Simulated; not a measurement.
Chalcopyrite LiInTe2, treated with PBE-D4 (PAW).

Run with plane-wave cutoff 520 eV, 8×8×8 k mesh, Fermi–Dirac smearing 0.01 eV, scalar-relativistic PAW data made under PBE.

The volume scan:

| V (Å³/atom) | E − E_lowest (meV/atom) | P (GPa) |
|---|---|---|
| 30.843 | 4.79 | 1.243 |
| 31.485 | 1.16 | 0.587 |
| 32.128 | 0.00 | 0.001 |
| 32.771 | 1.07 | -0.528 |
| 33.413 | 4.12 | -0.992 |

Problem. Estimate the bulk modulus from the pressures at 31.485 and 32.771 Å³/atom, and compare it with a fit to all energies.

Solution. B = −V dP/dV. Between V = 31.485 and 32.771 Å³/atom, dP/dV = (-0.528 − (0.587))/(32.771 − 31.485) = -0.867 GPa per Å³/atom; at the midpoint 32.128 Å³/atom this gives B ≈ 27.9 GPa. The third-order Birch–Murnaghan fit gives V0 = 32.128 Å³/atom, B0 = 27.7 GPa, B′ = 4.6, which lies within 1 % of that estimate.

Shape and atoms are relaxed at each volume.

Note: the bulk modulus comes from volumes at which shape and atoms were relaxed.

Spin–orbit coupling is not included.

Computed values are for the static lattice.

Cost on a shared machine: very roughly 40 core-minutes.

The program is a first-principles code.
